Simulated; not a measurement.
Start of a relaxation of silicon (0 0 1) on wurtzite AlN (0 0 1) (film strained to the substrate, started from cuts of the bulks and a machine-learned relaxation; slabs Al30N30 and Si36, which can lie off the formulas), prepared with a machine-learned potential:

```
CELL_PARAMETERS angstrom
      8.28187     0.00000    -0.07533
     -1.77469     5.12308     0.08105
     -0.16197    -1.18891    32.80565
ATOMIC_POSITIONS crystal
  Al 0.44034 0.66392 0.03261
  Al 0.55819 0.23368 0.02855
  Al 0.07633 0.42731 0.02566
  Al 0.22412 0.96708 0.03047
  Al 0.80686 0.81035 0.02524
  Al 0.62552 0.55378 0.10648
  Al 0.82319 0.15313 0.10383
  Al 0.22249 0.35003 0.10628
  Al 0.42379 0.95441 0.10749
  Al 0.02026 0.74642 0.10501
  N  0.42301 0.61828 0.09106
  N  0.61867 0.21836 0.08760
  N  0.02511 0.41517 0.08599
  N  0.22015 0.01321 0.08973
  N  0.82061 0.81666 0.08632
  N  0.62830 0.55602 0.16434
  N  0.82732 0.15549 0.16266
  N  0.22685 0.35478 0.16431
  N  0.42806 0.95630 0.16497
  N  0.02631 0.75396 0.16338
  Al 0.42892 0.62375 0.18302
  Al 0.63059 0.22519 0.18281
  Al 0.02789 0.42366 0.18235
  Al 0.22790 0.02326 0.18276
  Al 0.82958 0.82644 0.18240
  Al 0.63468 0.56564 0.25877
  Al 0.83522 0.16635 0.25891
  Al 0.23505 0.36605 0.25882
  Al 0.43495 0.96644 0.25902
  Al 0.03551 0.76593 0.25843
  N  0.43341 0.63051 0.24070
  N  0.63396 0.23013 0.24057
  N  0.03314 0.42952 0.24021
  N  0.23367 0.03049 0.24045
  N  0.83350 0.83075 0.24034
  N  0.63849 0.57103 0.31687
  N  0.84026 0.17301 0.31714
  N  0.24081 0.37422 0.31700
  N  0.43918 0.97405 0.31732
  N  0.04149 0.77312 0.31632
  Al 0.44165 0.64437 0.33504
  Al 0.64112 0.24118 0.33497
  Al 0.04265 0.44363 0.33427
  Al 0.24054 0.04359 0.33491
  Al 0.84193 0.83861 0.33338
  Al 0.65001 0.58545 0.41033
  Al 0.85192 0.17231 0.40886
  Al 0.25101 0.39743 0.41174
  Al 0.44610 0.99722 0.41259
  Al 0.04692 0.78038 0.41142
  N  0.44801 0.65892 0.39368
  N  0.64883 0.24604 0.39351
  N  0.04917 0.45131 0.39259
  N  0.24152 0.05485 0.39363
  N  0.84805 0.83733 0.39068
  N  0.66064 0.61077 0.46761
  N  0.90864 0.13003 0.46263
  N  0.27431 0.48137 0.47364
  N  0.42127 0.06434 0.46947
  N  0.03990 0.70747 0.47394
  Si 0.27491 0.81453 0.49473
  Si 0.96628 0.18352 0.54950
  Si 0.57020 0.45230 0.55525
  Si 0.04970 0.38518 0.48875
  Si 0.85333 0.82758 0.48876
  Si 0.47612 0.38840 0.48889
  Si 0.62318 0.01090 0.63273
  Si 0.28739 0.34092 0.63423
  Si 0.95864 0.67962 0.63152
  Si 0.42956 0.68119 0.59126
  Si 0.13402 0.00338 0.58825
  Si 0.78434 0.33693 0.58931
  Si 0.29742 0.84931 0.71873
  Si 0.96250 0.18166 0.71879
  Si 0.63361 0.51886 0.71862
  Si 0.12210 0.51227 0.67597
  Si 0.79371 0.84642 0.67492
  Si 0.46046 0.18088 0.67632
  Si 0.63838 0.01827 0.80469
  Si 0.30579 0.35154 0.80442
  Si 0.97218 0.68595 0.80484
  Si 0.46581 0.68310 0.76145
  Si 0.13139 0.01585 0.76159
  Si 0.79872 0.35041 0.76195
  Si 0.31223 0.85025 0.89065
  Si 0.97983 0.18604 0.89042
  Si 0.64451 0.51682 0.89062
  Si 0.13930 0.51685 0.84749
  Si 0.80500 0.85013 0.84779
  Si 0.47152 0.18227 0.84767
  Si 0.65744 0.00971 0.97638
  Si 0.31142 0.34187 0.97850
  Si 0.98358 0.68231 0.97751
  Si 0.47567 0.67693 0.93354
  Si 0.14504 0.01410 0.93359
  Si 0.81325 0.34977 0.93321
```

Method: PBE (plane waves to 420 eV, PAW). Scalar-relativistic, without spin–orbit coupling; the runs are not spin-polarised. Its k-point mesh 3×5×1, Fermi–Dirac width 0.05 eV.

Held fixed: cell quantities a, b, gamma; free forces relaxed under 0.04 eV/Å.

Q: What does it relax into, and how much energy is released?

A: The energy falls by 2.607 eV, and the end has space group P1.

```
CELL_PARAMETERS angstrom
      8.28139     0.00059    -0.11683
     -1.77440     5.12273     0.10591
     -0.33064    -1.08071    32.34060
ATOMIC_POSITIONS crystal
  Al 0.43874 0.69790 0.03003
  Al 0.56589 0.27752 0.02464
  Al 0.04237 0.34727 0.02345
  Al 0.20841 0.96812 0.02903
  Al 0.80254 0.80383 0.02503
  Al 0.62308 0.56706 0.10423
  Al 0.82134 0.16683 0.10140
  Al 0.22292 0.36516 0.10478
  Al 0.42291 0.96950 0.10552
  Al 0.02130 0.75982 0.10361
  N  0.42084 0.63371 0.08867
  N  0.61561 0.23250 0.08408
  N  0.02410 0.42688 0.08282
  N  0.21972 0.02854 0.08808
  N  0.82109 0.82892 0.08505
  N  0.63044 0.57190 0.16346
  N  0.82894 0.17246 0.16154
  N  0.22854 0.37207 0.16374
  N  0.43098 0.97456 0.16423
  N  0.02839 0.76864 0.16294
  Al 0.43187 0.64097 0.18155
  Al 0.63334 0.24169 0.18177
  Al 0.03022 0.43850 0.18153
  Al 0.23112 0.03993 0.18143
  Al 0.83171 0.84214 0.18110
  Al 0.64011 0.58202 0.25886
  Al 0.84097 0.18258 0.25945
  Al 0.24147 0.38261 0.25907
  Al 0.44069 0.98261 0.25930
  Al 0.04133 0.78289 0.25854
  N  0.43859 0.64764 0.24075
  N  0.63951 0.24691 0.24095
  N  0.03812 0.44584 0.24073
  N  0.23891 0.04737 0.24060
  N  0.83857 0.84824 0.24053
  N  0.64579 0.58668 0.31795
  N  0.84845 0.18846 0.31881
  N  0.24962 0.39067 0.31838
  N  0.44704 0.99001 0.31887
  N  0.04923 0.78976 0.31738
  Al 0.45084 0.66029 0.33744
  Al 0.64980 0.25776 0.33706
  Al 0.05237 0.46099 0.33608
  Al 0.24837 0.05905 0.33716
  Al 0.84981 0.85133 0.33536
  Al 0.66174 0.60063 0.41497
  Al 0.86539 0.18921 0.41047
  Al 0.26077 0.41147 0.41516
  Al 0.45968 0.01419 0.41580
  Al 0.05699 0.79660 0.41494
  N  0.45953 0.67302 0.39734
  N  0.66050 0.26389 0.39665
  N  0.06093 0.47082 0.39495
  N  0.25230 0.06960 0.39697
  N  0.85612 0.84892 0.39351
  N  0.67361 0.62224 0.47438
  N  0.93245 0.13726 0.46359
  N  0.29203 0.50779 0.47757
  N  0.43469 0.09229 0.47276
  N  0.05450 0.71705 0.48032
  Si 0.29702 0.83144 0.49758
  Si 0.94638 0.12460 0.55220
  Si 0.48883 0.34689 0.56845
  Si 0.06049 0.38837 0.49403
  Si 0.86949 0.84653 0.49271
  Si 0.48384 0.40889 0.49536
  Si 0.58596 0.93958 0.62701
  Si 0.30525 0.32371 0.62961
  Si 0.93761 0.61985 0.63245
  Si 0.35562 0.88335 0.56961
  Si 0.11536 0.96205 0.59592
  Si 0.75667 0.29126 0.58935
  Si 0.28747 0.81081 0.71779
  Si 0.95512 0.13675 0.71331
  Si 0.62423 0.47290 0.71784
  Si 0.12794 0.48043 0.67247
  Si 0.76813 0.79147 0.67192
  Si 0.45361 0.13475 0.67485
  Si 0.63371 0.98524 0.80229
  Si 0.29635 0.31612 0.80257
  Si 0.96715 0.64701 0.80305
  Si 0.46000 0.64412 0.75998
  Si 0.12128 0.97825 0.75946
  Si 0.80046 0.31156 0.75893
  Si 0.31142 0.82740 0.89106
  Si 0.97858 0.15341 0.88766
  Si 0.63789 0.49438 0.88822
  Si 0.14153 0.49107 0.84669
  Si 0.80251 0.81800 0.84503
  Si 0.46783 0.15219 0.84569
  Si 0.66689 0.02526 0.97587
  Si 0.30891 0.33768 0.97948
  Si 0.97214 0.65052 0.97634
  Si 0.48502 0.66830 0.93477
  Si 0.14292 0.99110 0.93410
  Si 0.81554 0.33018 0.92796
```
